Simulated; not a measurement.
Li interstitial (zinc-blende AlP host)

These are PBE, PAW (plane waves to 420 eV) values and carry that method's errors. Cell: 64 sites, 2×2×2; final energies on a 2×2×2 shifted mesh. Site at the start: void with 4P nearest. Finite-size correction: monopole term and site-potential alignment. Dielectric constants: PBE linear response of the host. Host gap at this level: 1.63 eV. Finite-size and sampling errors can reach tenths of an eV here. The semilocal functional narrows the gap, so deep levels can fall outside it. Spin–orbit coupling is left out. Each state is the lowest found from its start.

Formation energies E_f are given with the Fermi level at the valence-band maximum. Chemical conditions: Al-rich (Δμ(Li) = -0.37 eV, bounded by LiAl (Fd-3m); only phases computed here count, gases as isolated molecules at 0 K). Reference phases: Li: bcc Li.

The name describes the start; the neighbours show where the added atom ended.

```
charge         moment (μB)  largest move off a lattice site (Å)  neighbours of the added atom at the end (Å)  image correction with alignment (eV)  E_f, Al-rich (eV)
------  ------------------  -----------------------------------  -------------------------------------------  ------------------------------------  -----------------
+1      not spin-polarised                                 0.07               P 2.40, P 2.40, P 2.40, P 2.40                                  0.22              -0.93
0*                     1.0                                 0.07               P 2.40, P 2.40, P 2.40, P 2.41                                     –                  –
```

* At this level the carrier isn't localised at the defect: at charge 0 electrons occupy the conduction band. Such a state is shallow or no state of the defect, and this cell gives it no level.

No other site or start that was run ended lower by more than 0.1 eV.
